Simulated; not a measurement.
A run: BAs with a change (biaxial strain +1.67 %, plane normal [111], relaxed out of plane); PBE, no spin-orbit coupling.

Input:

Input:
```yaml
crystal:
  lattice:
    - [3.4574557999, 0, 0]
    - [1.7287278999, 2.9942445552, 0]
    - [1.7287278999, -0.9980815184, 2.7534462303]
  atoms:
    - { symbol: B, position: [0, 0, 0] }
    - { symbol: As, position: [0.5, 0.25, 0.75] }
basis: { ecutwfc: 420, ecutrho_ratio: 4, xc_grid: 2, fft_grid_basis: typed }
kpoints: { mp_grid: { grid: [12, 12, 12] } }
hamiltonian:
  xc: pbe
  dispersion: none
  pseudopotentials: { kind: paw }
scf: { occupations: { method: fermi_dirac, width: 0.05 } }
relax: { f_tol: 0.005, max_steps: 50, cell: { stress_tol: 0.01, fix: [a, b, gamma] } }
output: { forces: true, stress: true }
checkpoint: { write: state.ck, write_every: 1000 }
```

Output (explanatory and most iteration lines left out):

```
Relaxation: its limit of steps is 50 (relax.max_steps)
Pseudopotential: B, paw, valence charge 3
Pseudopotential: As, paw, valence charge 15
Crystal: 2 atoms, lattice volume = 28.505 Å³
Basis set: ecut = 420 eV, 537 PW (Γ), exchange–correlation on 48×48×48 points (8 copies of the dense FFT grid, shifted against one another)
Bands: 13, of which v1, the nominal top of the filled ones, is band 9 counted from 1 (8 counted from 0)
Symmetry: 6 space group operations
Space group: R3m (ITA 160), of the structure as read, at distance tolerance 3.1e-5 Å
k-points: 189 of 1728 (time reversal used)
Functional: x = pbe(κ = 0.804, μ = 0.2195149727645171), c = pbe(β = 0.06672455060314922)
SCF iter   1: F=—  HF=-5012.087277 eV  |F-HF|=—  |Δ(HF+E_count)|=         —  Δρ=6.89e-4  dr2=4.63e-5  ethr=1.77e-3  ⟨swp⟩=5.4  Hψ=14151  notcnv=0
SCF iter   2: F=—  HF=-5012.087247 eV  |F-HF|=—  |Δ(HF+E_count)|=   2.97e-5  Δρ=4.09e-4  dr2=2.76e-5  ethr=2.57e-7  ⟨swp⟩=2.4  Hψ=5744  notcnv=0
SCF 1 converged in 6 iterations: F = -5012.087291 eV  dr2 = 1.32e-8
relax step   1: F+E_penalty+E_count = -5012.08729140 eV  Δ(F+E_penalty+E_count) = +0.000e0 eV  max|allowed force component| = 1.841e-1 eV/Å  Δτ_max = 0.0000 Å  P = -2.964 GPa  Ω = 28.505 Å³  fix = [a, b, gamma]  reactions: a -5.504, b -5.504 GPa  (6 SCF iters, dr2 threshold 1.00e-7 eV, accepted)
[... steps on the carried basis left out ...]
relax step   4: F+E_penalty+E_count = -5012.08892250 eV  Δ(F+E_penalty+E_count) = -8.285e-6 eV  max|allowed force component| = 1.468e-4 eV/Å  Δτ_max = 0.0007 Å  P = -3.627 GPa  Ω = 28.646 Å³  energy of the carried Pulay correction = -8.172e-5 eV  fix = [a, b, gamma]  reactions: a -5.440, b -5.440 GPa  (3 SCF iters, dr2 threshold 6.08e-8 eV, accepted)
Crystal: 2 atoms, lattice volume = 28.646 Å³
SCF iter   1: F=—  HF=-5012.089009 eV  |F-HF|=—  |Δ(HF+E_count)|=         —  Δρ=2.06e-5  dr2=4.62e-8  ethr=6.72e-8  ⟨swp⟩=2.7  Hψ=19770  notcnv=0
SCF iter   2: F=—  HF=-5012.089012 eV  |F-HF|=—  |Δ(HF+E_count)|=   3.18e-6  Δρ=1.02e-5  dr2=9.72e-9  ethr=2.56e-10  ⟨swp⟩=1.7  Hψ=2763  notcnv=0
SCF 5 converged in 6 iterations: F = -5012.089012 eV  dr2 = 3.10e-14
SCF converged after 6 iterations
Free energy (F): -5012.089012 eV
Internal energy: -5012.089012 eV  (E = F + TS)
E sigma→0 (E₀):  -5012.089012 eV
Entropy (-TS):   -0.000000 eV (-0.000 meV/atom)
Fermi energy:    10.956806 eV
--- Forces (eV/Å), atoms counted from 1 ---
  atom   1  B      0.00000000     0.00000000    -0.00009592
  atom   2  As    -0.00000000    -0.00000000     0.00009589
--- Stress (GPa, compression-positive) ---
       -5.438818      -0.000000      -0.000000
       -0.000000      -5.438818       0.000000
       -0.000000       0.000000       0.005661
  P = ⅓ Tr σ = -3.6240 GPa (-36.240 kbar)
--- Relaxed structure (4 steps of the walk, 4 accepted, 1 SCFs on fresh bases) ---
  cell:  # Å, volume = 28.6460 Å³
    - [3.457455799914291, 2.8867593823423554e-11, 4.185621950425053e-11]
    - [1.7287278999321456, 2.9942445552020573, 2.0928111089399555e-11]
    - [1.7287278999319806, -0.9980815183814408, 2.7670740868081385]
  atoms:
    - { symbol: B, position: [0.0010567105842160748, -0.0005283552921080375, -0.001585065876324112] }
    - { symbol: As, position: [0.4989432894157838, 0.25052835529210804, 0.751585065876324] }
```

Stability against distortions was not tested. The cell was made from BAs in the zinc blende structure (space group F-43m, No. 216) by this change: biaxial strain +1.67 %, plane normal [111], relaxed out of plane.
